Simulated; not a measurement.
## TiH2 (I4/mmm, No. 139, 3 atoms in the cell; start mp-24726; the tetragonally distorted fluorite structure, TiH2's low-temperature form; the cubic fluorite form is stable at higher temperature): properties by level of theory

```csv
level (code),lattice constant a (Å),c axis length (Å)
LDA,3.150,4.111
PBE-D3(BJ),3.161,4.121
r²SCAN+rVV10,3.189,4.165
```

Caveats: the relaxation could not lower the start's symmetry, so the cell can be a saddle point above a distorted one (LDA, PBE-D3(BJ), r²SCAN+rVV10). The program's density-functional and Hartree–Fock values are scalar-relativistic unless marked +SOC, with PAW data made under PBE.

Computed values are for the static lattice.

A start named mp-… is a Materials Project structure, which need not be a measured phase.

The program is a first-principles code.
